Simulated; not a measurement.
Start of a relaxation of Mg(Se,Te) alloy cell Mg2SeTe (zinc blende start), prepared with a machine-learned potential:

```yaml
crystal:
  lattice:
    - [0.00000, 6.25908, 6.25908]
    - [6.25992, -0.00165, 6.26073]
    - [6.25992, 6.26073, -0.00165]
  atoms:
    - { symbol: Mg, position: [0.99124, 0.02393, 0.99358] }
    - { symbol: Mg, position: [0.01525, 0.01895, 0.48180] }
    - { symbol: Mg, position: [0.98400, 0.48180, 0.01895] }
    - { symbol: Mg, position: [0.00963, 0.47466, 0.50609] }
    - { symbol: Mg, position: [0.49124, 0.99358, 0.02393] }
    - { symbol: Mg, position: [0.48400, 0.01895, 0.48180] }
    - { symbol: Mg, position: [0.51525, 0.48180, 0.01895] }
    - { symbol: Mg, position: [0.50963, 0.50609, 0.47466] }
    - { symbol: Se, position: [0.12774, 0.12226, 0.12226] }
    - { symbol: Se, position: [0.12530, 0.11819, 0.63121] }
    - { symbol: Te, position: [0.12569, 0.63073, 0.11790] }
    - { symbol: Te, position: [0.12116, 0.62884, 0.62884] }
    - { symbol: Se, position: [0.62774, 0.12226, 0.12226] }
    - { symbol: Te, position: [0.62569, 0.11790, 0.63073] }
    - { symbol: Se, position: [0.62530, 0.63121, 0.11819] }
    - { symbol: Te, position: [0.62116, 0.62884, 0.62884] }
```

The numbers are results of PBE (plane waves to 420 eV, PAW), not measurements. No spin–orbit coupling. Its k-point mesh 4×4×4, Fermi–Dirac width 0.01 eV.

Held fixed: nothing of the cell; free forces relaxed under 0.03 eV/Å.

Q: What does it relax into, and how much energy is released?

A: The energy falls by 0.129 eV, and the end has space group Ima2, which the start had and the run cannot lower.

```yaml
crystal:
  lattice:
    - [0.00000, 6.24907, 6.24907]
    - [6.25822, 0.00300, 6.24608]
    - [6.25822, 6.24608, 0.00300]
  atoms:
    - { symbol: Mg, position: [0.99387, 0.01534, 0.99692] }
    - { symbol: Mg, position: [0.01056, 0.01272, 0.48773] }
    - { symbol: Mg, position: [0.98900, 0.48773, 0.01272] }
    - { symbol: Mg, position: [0.00640, 0.48109, 0.50611] }
    - { symbol: Mg, position: [0.49387, 0.99692, 0.01534] }
    - { symbol: Mg, position: [0.48900, 0.01272, 0.48773] }
    - { symbol: Mg, position: [0.51056, 0.48773, 0.01272] }
    - { symbol: Mg, position: [0.50640, 0.50611, 0.48109] }
    - { symbol: Se, position: [0.12582, 0.12418, 0.12418] }
    - { symbol: Se, position: [0.12543, 0.12100, 0.62815] }
    - { symbol: Te, position: [0.12530, 0.62589, 0.12351] }
    - { symbol: Te, position: [0.12363, 0.62637, 0.62637] }
    - { symbol: Se, position: [0.62582, 0.12418, 0.12418] }
    - { symbol: Te, position: [0.62530, 0.12351, 0.62589] }
    - { symbol: Se, position: [0.62543, 0.62815, 0.12100] }
    - { symbol: Te, position: [0.62363, 0.62637, 0.62637] }
```
